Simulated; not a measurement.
Mg$_{2}$Si (space group Fm-3m, No. 225)

```cif
data_Mg8Si4
_chemical_formula_sum 'Si4 Mg8'
_space_group_name_H-M_alt 'Fm-3m'
_space_group_IT_number 225
_space_group_name_Hall '-F 4 2 3'
_cell_length_a 6.33968
_cell_length_b 6.33968
_cell_length_c 6.33968
_cell_angle_alpha 90.000
_cell_angle_beta 90.000
_cell_angle_gamma 90.000
loop_
_atom_site_label
_atom_site_type_symbol
_atom_site_symmetry_multiplicity
_atom_site_Wyckoff_symbol
_atom_site_fract_x
_atom_site_fract_y
_atom_site_fract_z
_atom_site_occupancy
Si1 Si 4 a 0.00000 0.00000 0.00000 1
Mg1 Mg 8 c 0.25000 0.25000 0.25000 1
```
(The calculation used a cell of 3 atoms; values per cell refer to that cell.)

Calculations: r2SCAN (PAW; 500 eV plane waves; no spin-orbit coupling), earlier PAW set. Settings: 9×9×9 k-points, 0.05 eV Fermi–Dirac smearing.

| Property | Value |
|---|---|
| Volume per atom | 21.23 Å³ |
| Density | 2.00 g/cm³ |
| Band gap | 0.45 eV, indirect, Γ → X |
| Electron mass | 0.56 mₑ along k, 0.19 mₑ across |
| Hole mass (degenerate bands, along [100]) | 0.17, 0.34, 0.34 mₑ |
| Lowest conduction-band minima above the VBM | X along ⟨100⟩ 0.45 eV; L along ⟨111⟩ 1.76 eV |
| Total energy | -1497.495 eV/atom (σ→0; compares only within this code and set-up) |

Masses are band curvatures over ±0.01 Å⁻¹ around the edge. Along k means along the line from Γ to the band edge. Whether these cells are dynamically stable was not tested.
